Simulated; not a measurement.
Start of a relaxation of (Pb,Sn)S alloy cell PbSnS2 (rock salt start), prepared with a machine-learned potential:

```
CELL_PARAMETERS angstrom
     -0.00001     5.92514     5.92516
      5.92514    -0.00001     5.92516
      5.92513     5.92513     0.00000
ATOMIC_POSITIONS crystal
  Pb 0.00000 0.00000 0.00000
  Sn 0.00000 0.00000 0.50000
  Pb 0.00000 0.50000 0.00000
  Sn 0.00000 0.50000 0.50000
  Pb 0.50000 0.00000 0.00000
  Sn 0.50000 0.00000 0.50000
  Sn 0.50000 0.50000 0.00000
  Pb 0.50000 0.50000 0.50000
  S  0.25000 0.25000 0.25005
  S  0.25000 0.25000 0.74994
  S  0.24997 0.74997 0.25003
  S  0.25003 0.75003 0.74997
  S  0.74997 0.24997 0.25003
  S  0.75003 0.25003 0.74997
  S  0.75000 0.75000 0.25006
  S  0.75000 0.75000 0.74995
```

Level of theory: PBE (plane waves to 420 eV, PAW). Spin–orbit coupling is left out. Its k-point mesh 4×4×4, Fermi–Dirac width 0.01 eV.

Held fixed: nothing of the cell; free forces relaxed under 0.03 eV/Å.

Question: What does it relax into, and how much energy is released?

Answer: The energy falls by 0.037 eV, and the end has space group Imma, which the start had and the run cannot lower.

```
CELL_PARAMETERS angstrom
     -0.00102     5.92994     5.93030
      5.92994    -0.00102     5.93030
      5.92892     5.92892     0.00000
ATOMIC_POSITIONS crystal
  Pb 0.00000 0.00000 0.00000
  Sn 0.00000 0.00000 0.50000
  Pb 0.00000 0.50000 0.00000
  Sn 0.00000 0.50000 0.50000
  Pb 0.50000 0.00000 0.00000
  Sn 0.50000 0.00000 0.50000
  Sn 0.50000 0.50000 0.00000
  Pb 0.50000 0.50000 0.50000
  S  0.25000 0.25000 0.25555
  S  0.25000 0.25000 0.74425
  S  0.24716 0.74716 0.25284
  S  0.25284 0.75284 0.74716
  S  0.74716 0.24716 0.25284
  S  0.75284 0.25284 0.74716
  S  0.75000 0.75000 0.25575
  S  0.75000 0.75000 0.74445
```
